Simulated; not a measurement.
Molecular dynamics of WS₂, 1380 K

System: WS2 (2H layers), cell W32S64, with the crystal as the starting point [in the run: it stayed crystalline; mean temperature 1380 K (target 1380 K); density 7.60 g/cm³, volume +2 % from the start crystal's; mean pressure 1.0 GPa against a target of 0; under uneven stress (diagonal components 1.4 GPa apart)].

All values below come from PBE + D3(BJ) (plane waves, PAW).

```yaml
number_of_atoms: 96
time_step: 2.0 fs; target pressure 0 GPa
sampled_time: 1.7 ps (NVE); in preparation the cell's angles were held
plane_wave_cutoff: 420 eV
k-points: Γ only
Fermi-Dirac width: 0.119 eV
spin: not polarised; no spin-orbit coupling
```

| Property | Result |
|---|---|
| mean temperature | 1380 ± 2 K |
| mean pressure | 0.98 ± 0.01 GPa |
| volume per atom | 18.1 Å³ |
| density | 7.60 g/cm³ |
| first peak of g(S-S) | 3.17 Å, height 3.8 |
| first peak of g(S-W) | 2.41 Å, height 8.6 |
| first minimum of g(S-W) | near 3.2 Å (within a stretch where g is nil) |
| first peak of g(W-W) | 3.17 Å, height 7.7 |
| coordination of S (bonds up to S-W 3.18 Å) | 3.00 (3-fold 100 %) |
| coordination of W (bonds up to S-W 3.18 Å) | 6.00 (6-fold 100 %) |
| W-S-W angle | mean 82°, spread 4°, most frequent near 82° |
| S-W-S angle | mean 103°, spread 27°, most frequent near 82° |
| state | no diffusion is seen within 1.7 ps, and the crystal keeps its order |
| mean vibrational (phonon) frequency | 8.0 THz |
| list of vibrational (phonon) peaks (above a quarter of the tallest; of peaks within two resolution widths the taller alone) | 3.8, 10.0 THz (resolution 1.2 THz) |
| Kohn-Sham gap at the supercell's Γ point, along the run | mean 0.78 eV, spread 0.04, from 0.69 to 0.87 eV |

Preparation at the same level, by Langevin dynamics: warm 0.08 ps with the thermostat going from 2760 to 1380 K; settle 0.42 ps at 1380 K, volume free; hold 0.12 ps at 1380 K. The cell wasn't fully relaxed to the target pressure: the run's mean is 1.0 GPa. A crystal that survives a few picoseconds in a small periodic cell needn't be the stable phase at this temperature. On the run's last frame a denser k-mesh moved the forces by 0.040 eV/Å rms, the static pressure by -0.38 GPa and the free energy by -17 meV/atom, which is about how far such values are converged. Warnings of the run: stress scf threshold loose, symmetry auto disabled.

The cell is small and the run short, so the averages carry size and sampling errors.
